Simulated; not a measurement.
# (LaScO3)3/(KNbO3)6 cubic perovskite (001) superlattice on SrTiO3 (LaScO3 and KNbO3 held in this type, which need not be the stable form; untilted, as the cell's symmetry holds it, where a distortion can lie lower; ending in P4mm with a mean c/a of 1.07, so no longer cubic)

A (001) superlattice of 3 unit cells of LaScO3 and 6 of KNbO3 (both in the cubic perovskite type), in-plane lattice that of SrTiO3; the cell holds La3O27Sc3K6Nb6 (LaScO3 and KNbO3 held in this type, which need not be the stable form; untilted, as the cell's symmetry holds it, where a distortion can lie lower; ending in P4mm with a mean c/a of 1.07, so no longer cubic).

All values below come from PBE (plane waves to 420 eV, PAW). No spin–orbit coupling; the runs are not spin-polarised. Its k-point mesh 9×9×1, Fermi–Dirac width 0.05 eV.

* **period**: 37.89 Å
* **in-plane lattice vector**: 3.936 Å
* **strain of bulk LaScO3 held on this lattice, in plane and along the normal**: -3.30 %, then +1.70 %
* **strain of bulk KNbO3 held on this lattice, in plane and along the normal**: -2.23 %, then +0.92 %
* **band offsets**: not given, since the middle of a layer isn't like its bulk (the averaged potential bends, or planes rumple or pair)

```
CELL_PARAMETERS angstrom
      3.93647     0.00000     0.00000
      0.00000     3.93647     0.00000
      0.00000     0.00000    37.89367
ATOMIC_POSITIONS crystal
  La 0.00000 0.00000 0.00185
  O  0.50000 0.50000 0.99185
  Sc 0.50000 0.50000 0.05368
  O  0.50000 0.00000 0.04316
  O  0.00000 0.50000 0.04316
  La 0.00000 0.00000 0.11893
  O  0.50000 0.50000 0.10747
  Sc 0.50000 0.50000 0.16977
  O  0.50000 0.00000 0.15971
  O  0.00000 0.50000 0.15971
  La 0.00000 0.00000 0.23479
  O  0.50000 0.50000 0.22367
  Sc 0.50000 0.50000 0.28558
  O  0.50000 0.00000 0.27518
  O  0.00000 0.50000 0.27518
  K  0.00000 0.00000 0.33874
  O  0.50000 0.50000 0.34269
  Nb 0.50000 0.50000 0.39286
  O  0.50000 0.00000 0.39646
  O  0.00000 0.50000 0.39646
  K  0.00000 0.00000 0.44948
  O  0.50000 0.50000 0.45165
  Nb 0.50000 0.50000 0.50189
  O  0.50000 0.00000 0.50569
  O  0.00000 0.50000 0.50569
  K  0.00000 0.00000 0.55852
  O  0.50000 0.50000 0.56062
  Nb 0.50000 0.50000 0.61086
  O  0.50000 0.00000 0.61466
  O  0.00000 0.50000 0.61466
  K  0.00000 0.00000 0.66748
  O  0.50000 0.50000 0.66958
  Nb 0.50000 0.50000 0.71983
  O  0.50000 0.00000 0.72363
  O  0.00000 0.50000 0.72363
  K  0.00000 0.00000 0.77637
  O  0.50000 0.50000 0.77854
  Nb 0.50000 0.50000 0.82886
  O  0.50000 0.00000 0.83261
  O  0.00000 0.50000 0.83261
  K  0.00000 0.00000 0.88466
  O  0.50000 0.50000 0.88746
  Nb 0.50000 0.50000 0.93856
  O  0.50000 0.00000 0.94282
  O  0.00000 0.50000 0.94282
```
